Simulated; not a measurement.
Starting geometry of a relaxation of a model of amorphous silicon oxynitride (Si54O48N40), as a relaxation without the moments of this run left it. It is a model cell: composition and starting density were chosen by hand, and all elements were melted together.

```
N20O24Si27
1.0
   11.95908     0.12406    -0.07398
    0.12406    12.01129    -0.23647
   -0.07398    -0.23647    11.95638
Si O N
54 48 40
Direct
  0.63650   0.26967   0.43179
  0.65862   0.02398   0.52015
  0.91970   0.36841   0.69324
  0.02104   0.12681   0.12089
  0.69550   0.86807   0.97554
  0.56370   0.79787   0.36996
  0.25875   0.18930   0.70630
  0.90711   0.47913   0.93650
  0.83520   0.70827   0.50399
  0.17320   0.64051   0.48475
  0.44662   0.91748   0.98988
  0.39371   0.35920   0.45791
  0.82817   0.20387   0.78687
  0.43240   0.61099   0.42147
  0.19634   0.95391   0.04528
  0.85890   0.68086   0.06816
  0.13740   0.38782   0.51584
  0.00900   0.24537   0.92224
  0.64107   0.92958   0.72350
  0.12179   0.59178   0.24228
  0.28217   0.97011   0.81398
  0.38219   0.58014   0.17698
  0.66351   0.25966   0.17112
  0.75134   0.63867   0.28974
  0.07816   0.45539   0.05095
  0.80399   0.03140   0.16258
  0.52039   0.67958   0.99514
  0.34378   0.39247   0.03601
  0.06906   0.85492   0.91317
  0.99037   0.55714   0.60744
  0.35589   0.15768   0.31398
  0.52293   0.53914   0.76507
  0.28800   0.83006   0.60632
  0.03714   0.17590   0.58079
  0.01204   0.37205   0.27654
  0.45207   0.77697   0.77585
  0.82423   0.45378   0.45092
  0.26755   0.22166   0.90297
  0.45108   0.15977   0.07222
  0.87443   0.02402   0.93329
  0.87266   0.00323   0.67096
  0.70114   0.49995   0.09455
  0.72146   0.38179   0.80534
  0.03302   0.78445   0.66961
  0.59793   0.70878   0.59847
  0.33700   0.85909   0.21298
  0.44450   0.94909   0.42559
  0.09384   0.60248   0.83733
  0.11153   0.20842   0.33931
  0.46071   0.15846   0.54411
  0.86635   0.83385   0.28668
  0.16475   0.02561   0.42443
  0.09517   0.81448   0.19062
  0.31165   0.44840   0.80535
  0.57368   0.59013   0.65058
  0.02148   0.53874   0.73810
  0.44454   0.48069   0.44308
  0.36172   0.29327   0.33812
  0.69565   0.89337   0.84260
  0.41327   0.45034   0.14003
  0.77004   0.75517   0.99405
  0.99619   0.86431   0.27310
  0.45114   0.62233   0.28690
  0.77843   0.93578   0.25328
  0.61520   0.28464   0.29704
  0.89377   0.39836   0.34181
  0.27624   0.36913   0.53071
  0.14084   0.21923   0.94764
  0.73632   0.26186   0.87336
  0.38205   0.45252   0.92472
  0.14190   0.13447   0.66054
  0.71011   0.36499   0.10318
  0.34331   0.17722   0.60446
  0.36107   0.88622   0.51223
  0.20962   0.42252   0.04214
  0.71870   0.37197   0.46708
  0.69655   0.53188   0.22873
  0.41036   0.12216   0.19420
  0.60026   0.57833   0.04107
  0.93864   0.04133   0.17957
  0.10176   0.64399   0.36904
  0.94370   0.90771   0.90012
  0.92042   0.10928   0.60620
  0.75097   0.15555   0.18679
  0.40160   0.48829   0.71585
  0.97599   0.90726   0.66728
  0.07109   0.68338   0.16189
  0.65644   0.74012   0.29222
  0.14788   0.06752   0.10952
  0.21962   0.55246   0.82178
  0.23940   0.92849   0.68856
  0.73156   0.72900   0.58714
  0.25444   0.57876   0.21883
  0.84788   0.81230   0.42046
  0.15995   0.76290   0.57354
  0.48195   0.04818   0.99614
  0.56427   0.22622   0.08604
  0.68817   0.14045   0.45437
  0.35299   0.73956   0.68241
  0.30563   0.64964   0.46379
  0.78804   0.29295   0.68160
  0.40741   0.66977   0.07955
  0.30263   0.10993   0.81691
  0.26378   0.31319   0.78926
  0.44765   0.86299   0.30257
  0.95468   0.69421   0.58838
  0.49197   0.66185   0.85326
  0.51024   0.28385   0.50584
  0.60257   0.44264   0.81955
  0.74527   0.96201   0.61845
  0.95220   0.13429   0.99087
  0.03466   0.23794   0.21682
  0.55417   0.07652   0.61290
  0.22223   0.11671   0.32389
  0.58793   0.92062   0.44582
  0.03199   0.56117   0.95726
  0.11476   0.34884   0.37799
  0.21400   0.84030   0.26211
  0.42745   0.08791   0.41784
  0.96095   0.25602   0.78940
  0.05911   0.13153   0.44472
  0.55764   0.81622   0.68829
  0.09758   0.85262   0.05514
  0.39680   0.88748   0.85601
  0.88538   0.46832   0.58161
  0.77012   0.98426   0.02757
  0.07496   0.74615   0.80504
  0.55929   0.82560   0.01542
  0.17585   0.94930   0.90165
  0.05159   0.47717   0.19348
  0.82195   0.54376   0.03607
  0.97965   0.36677   0.99623
  0.04047   0.31987   0.59877
  0.84470   0.70919   0.21097
  0.52971   0.70205   0.46991
  0.84794   0.45129   0.80918
  0.35495   0.25028   0.01459
  0.80370   0.59430   0.41637
  0.11908   0.52951   0.54650
  0.83749   0.06362   0.80021
  0.55470   0.04754   0.72445
  0.33490   0.91349   0.08297
```

These are PBE, scalar-relativistic without spin-orbit coupling (plane waves to 420 eV, PAW) values and carry that method's errors. Sampling: the zone centre alone; Fermi-Dirac width 0.01 eV; collinear spin, started from moments on atoms (at the end a net moment of 2.0 μB). The cell may change its shape at fixed volume.

Cut-offs for bonds: Si-Si 2.60 Å, Si-O 2.08 Å, Si-N 2.06 Å, O-O 1.58 Å, O-N 1.64 Å, N-N 1.70 Å. Two cations that share two anions don't count as bonded, nor two that share one unless they lie closer than Si-Si 2.38 Å.

**Question.** What does the relaxation do?

**Answer.** The energy falls by 1 meV/atom in 10 steps, and the largest force component goes from 0.89 to 0.026 eV/Å. The run converged. Stress components of up to 3.4 GPa stay. Mean coordination at one set of cut-offs (metal atoms count anions alone where O, N, F or Cl are present): Si 3.94 to 3.94, O 2.04 to 2.04, N 2.92 to 2.92.

**Question.** Which 12 atoms move most, and how (Å, apart from the cell's own change and a common shift)?

**Answer.** 
```
atom     dx     dy     dz
----  -----  -----  -----
O61   -0.08  -0.01   0.02
N116   0.04  -0.05  -0.02
N141  -0.04  -0.03  -0.04
Si16   0.00   0.05  -0.02
O90    0.02   0.01  -0.03
N132  -0.01  -0.01   0.03
N131   0.02   0.03   0.00
N128  -0.03   0.01   0.00
Si5   -0.03   0.01   0.01
O59   -0.01   0.02   0.01
Si19   0.01  -0.02  -0.01
Si42   0.02   0.02  -0.01
```
